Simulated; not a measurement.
Starting structure for the (110) surface of bcc W, one added row of W in 4 (bottom of the slab: a bare face, its two planes held).

```yaml
crystal:
  lattice:
    - [2.75768, 0.00000, 0.00000]
    - [-3.67690, 10.39985, 0.00000]
    - [0.00000, 0.00000, 30.50000]
  atoms:
    - { symbol: W, position: [0.50000, 0.12500, 0.26693] }
    - { symbol: W, position: [0.50000, 0.37500, 0.26693] }
    - { symbol: W, position: [0.50000, 0.62500, 0.26693] }
    - { symbol: W, position: [0.50000, 0.87500, 0.26693] }
    - { symbol: W, position: [0.00000, 0.25000, 0.34076] }
    - { symbol: W, position: [0.00000, 0.50000, 0.34076] }
    - { symbol: W, position: [0.00000, 0.75000, 0.34076] }
    - { symbol: W, position: [0.00000, 0.00000, 0.34076] }
    - { symbol: W, position: [0.50000, 0.37500, 0.41458] }
    - { symbol: W, position: [0.50000, 0.62500, 0.41458] }
    - { symbol: W, position: [0.50000, 0.87500, 0.41458] }
    - { symbol: W, position: [0.50000, 0.12500, 0.41458] }
    - { symbol: W, position: [0.00000, 0.50000, 0.48841] }
    - { symbol: W, position: [0.00000, 0.75000, 0.48841] }
    - { symbol: W, position: [0.00000, 0.00000, 0.48841] }
    - { symbol: W, position: [0.00000, 0.25000, 0.48841] }
    - { symbol: W, position: [0.50000, 0.62500, 0.56223] }
    - { symbol: W, position: [0.50000, 0.87500, 0.56223] }
    - { symbol: W, position: [0.50000, 0.12500, 0.56223] }
    - { symbol: W, position: [0.50000, 0.37500, 0.56223] }
    - { symbol: W, position: [0.00000, 0.75000, 0.63605] }
    - { symbol: W, position: [0.00000, 0.00000, 0.63605] }
    - { symbol: W, position: [0.00000, 0.25000, 0.63605] }
    - { symbol: W, position: [0.00000, 0.50000, 0.63605] }
    - { symbol: W, position: [0.50000, 0.87500, 0.73307] }
```

Computed with PBE (plane waves to 420 eV, PAW).

Slab: 25 atoms, 14.2 Å thick at the start with caps and adatoms; k 14x4x1, smearing 0.1 eV, dipole-corrected; 8 atoms held, the rest relaxed; start symmetry kept, larger cells not searched; no spin, no spin-orbit, no U. Held atoms (counted from 1): 1, 2, 3, 4, 5, 6, 7, 8.

Q: Which atoms move most when this structure relaxes, how far, and what energy is gained?

A: the energy falls by 3.32 eV. In PBE it is, or lies within 0.01 eV a 1x1 cell of, the lowest of the 2 structures of its composition computed so far; subsurface sites and larger cells were not tried. Moves over a fifth of the largest (Å, atoms counted from 1):

```
atom    Δx    Δy     Δz
----  ----  ----  -----
W25   0.00  0.00  -1.00
```

Path of the relaxation:

```tsv
step	E − E_final (eV)	largest force component (eV/Å)
1	3.321	3.368
2	2.289	3.989
4	0.526	2.824
5	0.202	2.108
6	0.041	0.380
7	0.004	0.281
9	0.000	0.006
10	0.000	0.006
```
